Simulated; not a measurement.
The reference is TiB2 (space group P6/mmm, No. 191; a = 3.017 Å, c = 3.185 Å). Axes: x lies along a and z along c of the hexagonal cell.

Method: PBEsol, PAW, cutoff 420 eV, no spin-orbit coupling.

For the base:

```
Item                             Value
-----------------------------  -------
Pressure                       0.0 GPa
Shortest interatomic distance  1.742 Å
Band gap                          zero
```

It is then changed as follows: compressive biaxial strain of 4.21 % in the plane normal to [001], as in epitaxy on a mismatched substrate; the out-of-plane cell vector and the atoms relax.

Question: What does the calculation give for the pressure after the change?

Answer: The pressure (mean of the normal stresses, compression positive) goes from zero to 23.0 GPa.

Question: Predict the new shortest interatomic distance.

Answer: The shortest interatomic distance shrinks by 0.073 Å to 1.669 Å.

Question: How does this affect the band gap?

Answer: The band gap stays zero.

A case with no gap was solved on a k-mesh chosen for an insulator, which is coarse for it. Without a gap, meshes like the base's 13×13×10 leave anisotropic stresses uncertain by several tenths of a GPa, and small strain energies with them. No phonon test of stability was made. All final runs are without spin polarisation.
